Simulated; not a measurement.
Start from an 18-atom supercell of BaF₂ in the fluorite structure (space group Fm-3m, No. 225; a = 6.246 Å) at its relaxed geometry.

(Cell as relaxed with PBE.)

Levels (PAW): PBE (420 eV, no spin-orbit coupling); r2SCAN (500 eV, spin-orbit coupling left out).

Each level relaxes its own structure.

One thing is altered: a neutral Eu on a Ba site (arrangement B), atoms relaxed at fixed cell, starting from a slightly rattled geometry.

```csv
quantity,PBE,r2SCAN
gap of the supercell,0.26 eV,…
pressure,-1.5 GPa,…
shift of the gap caused by the change,-6.47 eV,…
total moment of the cell,7.0 μB,…
largest displacement of a host atom from its site in the perfect cell,0.09 Å,…
```

### Question
Given the PBE results, estimate those of r2SCAN.

### Answer

- gap of the supercell, r2SCAN: 0.54 eV
- pressure, r2SCAN: -1.9 GPa
- shift of the gap caused by the change, r2SCAN: -6.88 eV
- total moment of the cell, r2SCAN: 7.0 μB
- largest displacement of a host atom from its site in the perfect cell, r2SCAN: 0.10 Å

PBE's gap of the supercell lies 0.28 eV below r2SCAN's; PBE's pressure lies 0.33 GPa above r2SCAN's; PBE's shift of the gap caused by the change lies 0.403 eV above r2SCAN's; the two agree on the total moment of the cell. Neither level is exact; r2SCAN is the comparison here, not a measurement.

Other magnetic orders, which the real material may have, were not ruled out. The state of the 4f shell was not checked for lower solutions. In so small a cell the defect repeats every few ångströms: this is an ordered compound, not a dilute defect.
